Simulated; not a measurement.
A junction of Si and GaP (zinc blende or diamond type) with the (110) plane, the lattice of Si, an extra in-plane strain of -1 %, plain interfaces has a valence offset of -0.38 eV and a conduction offset of +0.63 eV (GaP less Si; cell of 7/7 layers).

Plane-wave PAW runs of the program at 420 eV without spin–orbit coupling: superlattices relaxed at PBE give the line-up of the potential, and HSE06 the edges of the strained bulks, on coarser meshes and at the points of PBE's edges. Conduction edges are the lowest valleys, and lattices are PBE's, which mostly lie over measured ones. Materials are held in the type named, stable or not, and perovskites are cubic and untilted by symmetry.

The pair is picked from cases where an offset moves by 0.05 eV or more; larger jumps than 0.2 eV per 1 % of strain, or 0.6 eV, are left out as doubtful line-ups.

**Question.** How do they change on going to an extra in-plane strain of +2 %, all else kept?

**Answer.** The valence offset moves by -0.08 eV to -0.46 eV, and the conduction offset moves by +0.12 eV to +0.75 eV.
